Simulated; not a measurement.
**PtS2: isotropic strain +2.88 %**

Start from PtS₂ in the CdI2 type structure (space group P-3m1, No. 164; a = 3.5596 Å, c = 4.3822 Å; layered; relaxed with 0.1 eV smearing).

The change: every lattice vector is stretched by 2.88 %, atoms relaxed at fixed cell.

The values are results of an electronic-structure code, PBEsol-D3(BJ), PAW, cutoff 420 eV, scalar-relativistic without spin-orbit coupling, earlier PAW set, not measurements. Settings: 19×19×13 k-points, 0.1 eV Fermi–Dirac smearing.

```tsv
quantity	base	changed	shift
volume per atom	16.03 Å³	17.45 Å³	+1.425 Å³
energy relative to the base (free energy F)	0 meV/atom	+36 meV/atom	+36 meV/atom
pressure (mean of the normal stresses, compression positive)	0.0 GPa	-7.4 GPa	-7.4 GPa
band gap	zero	zero	–
largest internal atomic displacement	–	0.075 Å	–
```

With Pt present, leaving out spin-orbit coupling can change the band edges. Stability against distortions was not tested. The final runs are not spin-polarised. At this level the layers of PtS2 are pulled much too close together: c = 4.3822 Å is far shorter than in the real crystal, which is a semiconductor. The zero gap and the response to strain belong to this collapsed structure.
